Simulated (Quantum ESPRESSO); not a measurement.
Output of a Quantum ESPRESSO run (abridged):

```
     Message from routine setup:
     using ibrav=0 with symmetry is DISCOURAGED, use correct ibrav instead
     G-vector sticks info
     --------------------
     sticks:   dense  smooth     PW     G-vecs:    dense   smooth      PW
     Sum         847     673    199                96419    68999   10733

     bravais-lattice index     =            0
     lattice parameter (alat)  =       7.7970  a.u.
     unit-cell volume          =    2014.2934 (a.u.)^3
     number of atoms/cell      =           12
     number of atomic types    =            2
     number of electrons       =       108.00
     number of Kohn-Sham states=           65
     kinetic-energy cutoff     =      40.0000  Ry
     charge density cutoff     =     200.0000  Ry
     scf convergence threshold =      1.0E-10
     mixing beta               =       0.7000
     number of iterations used =            8  plain     mixing
     Exchange-correlation=  SLA  PW   PBX  PBC
                           (   1   4   3   4   0   0   0)

     crystal axes: (cart. coord. in units of alat)
               a(1) = (   1.000000   0.000000   0.000000 )
               a(2) = (  -0.500000   0.866025   0.000000 )
               a(3) = (   0.000000   0.000000   4.906958 )

     reciprocal axes: (cart. coord. in units 2 pi/alat)
               b(1) = (  1.000000  0.577350 -0.000000 )
               b(2) = (  0.000000  1.154701  0.000000 )
               b(3) = (  0.000000 -0.000000  0.203792 )

     ./cd_pbe_v1.uspp.F.UPF
     Pseudo is Ultrasoft + core correction, Zval = 12.0
     Using radial grid of  889 points,  6 beta functions with:
     Q(r) pseudized with  6 coefficients,  rinner =    1.000   1.000   1.000
                                                       1.000   1.000

     ./s_pbe_v1.4.uspp.F.UPF
     Pseudo is Ultrasoft + core correction, Zval =  6.0
     Using radial grid of  907 points,  6 beta functions with:
   [... lines left out ...]
         7        S      tau(   7) = (   0.0000000   0.0000000   4.2916259  )
         8        S      tau(   8) = (   0.0000000   0.0000000   1.8381466  )
         9        S      tau(   9) = (   0.5000000   0.2886751   3.4733906  )
        10        S      tau(  10) = (  -0.0000000   0.5773503   1.0199113  )
        11        S      tau(  11) = (   0.5000000   0.2886751   0.2036388  )
        12        S      tau(  12) = (  -0.0000000   0.5773503   2.6571180  )

     number of k points=     4  Methfessel-Paxton smearing, width (Ry)=  0.0200
                       cart. coord. in units 2pi/alat
        k(    1) = (   0.0000000   0.0000000   0.0000000), wk =   0.1250000
        k(    2) = (   0.0000000   0.2886751   0.0000000), wk =   0.7500000
        k(    3) = (   0.0000000  -0.5773503   0.0000000), wk =   0.3750000
        k(    4) = (   0.2500000   0.4330127   0.0000000), wk =   0.7500000

     Dense  grid:    96419 G-vectors     FFT dimensions: (  36,  36, 180)

     Smooth grid:    68999 G-vectors     FFT dimensions: (  32,  32, 160)

     Initial potential from superposition of free atoms

     starting charge     104.9995, renormalised to     108.0000

     negative rho (up, down):  1.329E-01 0.000E+00
     Self-consistent Calculation

     iteration #  1     ecut=    40.00 Ry     beta= 0.70
     Davidson diagonalization with overlap
     ethr =  1.00E-02,  avg # of iterations =  3.0

     Threshold (ethr) on eigenvalues was too large:
     Diagonalizing with lowered threshold

     Davidson diagonalization with overlap
     ethr =  6.01E-04,  avg # of iterations =  2.0

     negative rho (up, down):  1.279E-01 0.000E+00

     total energy              =    -833.18248244 Ry
     estimated scf accuracy    <       0.66969839 Ry

     iteration #  2     ecut=    40.00 Ry     beta= 0.70
     Davidson diagonalization with overlap
     ethr =  6.20E-04,  avg # of iterations =  2.0

     negative rho (up, down):  1.316E-01 0.000E+00

     WARNING: integrated charge=   108.00052300, expected=   108.00000000

     total energy              =    -833.41229298 Ry
     estimated scf accuracy    <       0.36483165 Ry

     iteration #  3     ecut=    40.00 Ry     beta= 0.70
     Davidson diagonalization with overlap
     ethr =  3.38E-04,  avg # of iterations =  2.0

     negative rho (up, down):  1.326E-01 0.000E+00

     total energy              =    -833.47984217 Ry
     estimated scf accuracy    <       0.00364698 Ry

   [... 8 blocks of this kind left out ...]

     iteration # 12     ecut=    40.00 Ry     beta= 0.70
     Davidson diagonalization with overlap
     ethr =  8.40E-13,  avg # of iterations =  5.5

     negative rho (up, down):  1.328E-01 0.000E+00

     total energy              =    -833.48242571 Ry
     estimated scf accuracy    <          1.2E-10 Ry

     iteration # 13     ecut=    40.00 Ry     beta= 0.70
     Davidson diagonalization with overlap
     ethr =  1.12E-13,  avg # of iterations =  3.8

     negative rho (up, down):  1.328E-01 0.000E+00
     End of self-consistent calculation

          k = 0.0000 0.0000 0.0000 (  8651 PWs)   bands (ev):

    -6.7719  -6.6727  -6.6551  -6.4541  -6.4410  -6.3406  -2.1055  -2.1055
    -2.1026  -2.0852  -2.0852  -2.0641  -2.0641  -2.0290  -2.0290  -2.0152
    -2.0120  -2.0120  -2.0001  -1.9980  -1.9980  -1.6495  -1.6495  -1.6464
    -1.6464  -1.6439  -1.6417  -1.6265  -1.6265  -1.6201  -1.6201  -1.5980
    -1.5980  -1.5875  -1.5875  -1.2523   1.2007   2.1938   2.2048   4.0684
     4.0976   4.8552   4.8552   5.0234   5.0234   5.0390   5.0390   5.4031
     5.4031   5.4106   5.4106   5.5857   5.6106   5.6106   6.7339   7.8749
     7.9659   8.4658   8.5195   8.5941  11.6902  11.7664  12.0823  12.1237
    12.2424

          k = 0.0000 0.2887 0.0000 (  8574 PWs)   bands (ev):

    -6.5740  -6.5016  -6.4841  -6.3412  -6.3278  -6.2583  -2.0399  -2.0337
    -2.0028  -1.9992  -1.9982  -1.9827  -1.9574  -1.9433  -1.9386  -1.9251
    -1.9193  -1.9077  -1.8829  -1.8656  -1.8482  -1.7334  -1.7133  -1.6660
    -1.6516  -1.6511  -1.6359  -1.6270  -1.6244  -1.6084  -1.5986  -1.5837
    -1.5689  -1.4097  -1.3942  -1.1171   1.5563   2.1428   2.1588   2.9505
     3.0021   3.3015   3.5364   3.7662   3.8237   4.2409   4.4603   4.4754
     4.6066   4.7332   4.9508   4.9594   5.1895   5.2218   8.4137   8.8932
     9.0588   9.6482   9.7384   9.9113  10.5668  10.7048  11.1991  11.3733
    11.7019

   [... 2 blocks of this kind left out ...]

     the Fermi energy is     6.2138 ev

!    total energy              =    -833.48242571 Ry
     estimated scf accuracy    <          1.1E-11 Ry
     smearing contrib. (-TS)   =       0.00012320 Ry
     internal energy E=F+TS    =    -833.48254890 Ry

     The total energy is F=E-TS. E is the sum of the following terms:
     one-electron contribution =    -231.31366975 Ry
     hartree contribution      =     196.53034639 Ry
     xc contribution           =    -287.28460526 Ry
     ewald contribution        =    -511.41462028 Ry

     convergence has been achieved in  13 iterations

     negative rho (up, down):  1.328E-01 0.000E+00

     Forces acting on atoms (cartesian axes, Ry/au):

     atom    1 type  1   force =    -0.00000000    0.00000000   -0.00244495
     atom    2 type  1   force =     0.00000000   -0.00000000   -0.00244495
     atom    3 type  1   force =     0.00000000   -0.00000000   -0.00217334
     atom    4 type  1   force =    -0.00000000   -0.00000000   -0.00217334
     atom    5 type  1   force =     0.00000000    0.00000000   -0.00073577
     atom    6 type  1   force =     0.00000000    0.00000000   -0.00073577
     atom    7 type  2   force =     0.00000000   -0.00000000    0.00219190
     atom    8 type  2   force =     0.00000000    0.00000000    0.00219190
     atom    9 type  2   force =     0.00000000   -0.00000000    0.00273016
     atom   10 type  2   force =     0.00000000    0.00000000    0.00273016
     atom   11 type  2   force =     0.00000000    0.00000000    0.00043199
     atom   12 type  2   force =     0.00000000    0.00000000    0.00043199

     Total force =     0.006883     Total SCF correction =     0.000011

     negative rho (up, down):  1.328E-01 0.000E+00
          total   stress  (Ry/bohr**3)                   (kbar)     P=       28.75
   0.00020894  -0.00000000   0.00000000           30.74       -0.00        0.00
  -0.00000000   0.00020894   0.00000000           -0.00       30.74        0.00
   0.00000000   0.00000000   0.00016837            0.00        0.00       24.77

   JOB DONE.
```

Question: Reconstruct the input of this run.

Answer: Other spellings and defaults could give the same log, and not every line can be read from it. The input that was run (DFT, PBE, plane waves, GBRV 1.5 ultrasoft (PBE) pseudopotentials):

```fortran
&control
 calculation = 'scf',
 prefix = 'cds',
 outdir = './out',
 pseudo_dir = './',
 tprnfor = .true.,
 tstress = .true.,
/
&system
 ibrav = 0,
 nat = 12,
 ntyp = 2,
 ecutwfc = 40,
 ecutrho = 200,
 occupations = 'smearing',
 smearing = 'methfessel-paxton',
 degauss = 0.019992,
/
&electrons
 conv_thr = 1e-10,
/
ATOMIC_SPECIES
Cd   112.4140  cd_pbe_v1.uspp.F.UPF
S     32.0600  s_pbe_v1.4.uspp.F.UPF
ATOMIC_POSITIONS crystal
Cd    0.0000000000    0.0000000000    0.0000000000
Cd    0.0000000000    0.0000000000    0.5000000000
Cd    0.6666666667    0.3333333333    0.8332500000
Cd    0.3333333333    0.6666666667    0.3332500000
Cd    0.6666666667    0.3333333333    0.1665000000
Cd    0.3333333333    0.6666666667    0.6665000000
S     0.0000000000    0.0000000000    0.8746000000
S     0.0000000000    0.0000000000    0.3746000000
S     0.6666666667    0.3333333333    0.7078500000
S     0.3333333333    0.6666666667    0.2078500000
S     0.6666666667    0.3333333333    0.0415000000
S     0.3333333333    0.6666666667    0.5415000000
K_POINTS automatic
4 4 1  0 0 0
CELL_PARAMETERS angstrom
   4.1259856007     0.0000000000     0.0000000000
  -2.0629928003     3.5732083458     0.0000000000
   0.0000000000     0.0000000000    20.2460400000
```

The starting cell was generated: these elements placed on a structure prototype, without a prior relaxation; it need not be a known phase or ordering of this composition. Its lattice was rescaled by a random factor within 2.5 % of one.
